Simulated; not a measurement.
System: interstitial Ca in wurtzite AlN (charge state +2). All values below come from PBE, PAW (plane waves to 420 eV).

Cell of 72 host sites held at the relaxed PBE lattice; a 2×2×2 k-point mesh shifted by half a step along c; Fermi-Dirac width 0.01 eV, spin-restricted; finite-size errors left in. No zero-point or tunnelling terms. The charge state is imposed; whether it is stable for some Fermi level was not computed. Sites that were not tried may lie lower.

The step: a direct jump of one Ca atom between two equivalent sites; the atom moves 2.08 Å along (0.67, 0.66, 0.00) of the unit cell; the moving atom starts with neighbours Al at 2.45, 2 Al at 2.55, 2 Al at 2.58; N at 2.11, 2 N at 2.31, 2 N at 2.34 Å and ends with Al at 2.45, 2 Al at 2.55, 2 Al at 2.58; N at 2.11, 2 N at 2.31, 2 N at 2.34 Å.

Task: What migration barrier of this step does PBE, PAW give?

Result: 0.59 eV, the same both ways. At the saddle the moving atom has neighbours Al at 2.23; N at 2.02, N at 2.39, 2 N at 2.45 Å. The saddle point's order was not checked, and it lies on a symmetry element of the cell, where a band can be held.
